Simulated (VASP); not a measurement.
## ZrO2: energy against volume

ZrO2 (fluorite, Fm-3m, 10.843 Å³/atom and stress up to 0.24 GPa in the relaxed cell, cube axes along x, y and z) under an equal strain ε along all three axes. PBEsol in VASP (plane waves, PAW), 600 eV, 10×10×10 Γ-centred mesh, Gaussian smearing 0.05 eV; ions are relaxed, or left where forces stay under 0.02 eV/Å, within the symmetry of each cell.

Here V stands for volume and E for E less E0.

```
volume (Å³/atom)  E less E0 (meV/atom)  pressure (GPa)
----------------  --------------------  --------------
9.8964                               ?               ?
10.2056                          33.95           17.25
10.3626                          18.96           12.44
10.5213                           8.43            7.92
10.6815                           2.14            3.70
10.8433                           0.00           -0.24
11.0068                           1.64           -3.93
11.1719                           7.03           -7.36
11.3386                          15.92          -10.56
11.5070                          28.19          -13.55
```

Q: Using the third-order Birch-Murnaghan form, a cubic in V^(-2/3), estimate the missing E at V = 9.8964 from the other rows, showing the fit.

A: With u = V^(-2/3) - 0.204, the rows have u = 0.008540, 0.006388, 0.004267, 0.002179, 0.000123, -0.001903, -0.003899, -0.005865, -0.007803. Least squares gives E = -0.037 - 3.11·u + 464690·u² + 198044·u³. Residuals (row less fit): 0.000, 0.003, 0.004, -0.025, 0.030, -0.010, 0.002, -0.006, 0.003; standard error 0.019 (degrees of freedom: 5). Its minimum lies at u = 0.000003, so V0 = (0.204003)^(-3/2) = 10.85. There d²E/du² = 929400 and d³E/du³ = 1188000, so B0 = (4/9) × 10.85^(-7/3) × 929400 × 0.160218 = 254 GPa (the last factor turns the table's units into GPa), and B0' = 4 + (2/3) × 0.204003 × (1188000)/929400 = 4.2. B0' rests on the cubic coefficient alone and has a standard error of 0.1 from these residuals. At the withheld row, u = 0.012944, so E = -0.037 - 3.11 × 0.012944 + 464690 × 0.012944² + 198044 × 0.012944³ = 78.210 meV/atom. The calculation gives 78.26 meV/atom, 0.050 meV/atom above the prediction (0.1 % of the range of E in the table). The row lies outside the fitted rows, so this is an extrapolation. From the scatter of the fitted rows alone, a prediction at this place has a standard error of 0.089 meV/atom, so the miss is 0.6 times that.

The primitive cell can neither tilt nor turn polar against its symmetry, as such crystals can under strain. Other structures, which can take over under pressure, weren't tried. The same form fitted to the pressure column gives B0' = 4.2; series where the two differ by over 0.4 aren't shown. ZrO2 is here the high-temperature cubic form, which is unstable at 0 K; the monoclinic form is the stable one. Rows are the converged runs of the series near zero and its far end, less any whose ions stayed unrelaxed beside relaxed ones; series whose fitted rows scatter by over a few per cent of the range, as at a crossing or softening among them, aren't shown in this form.
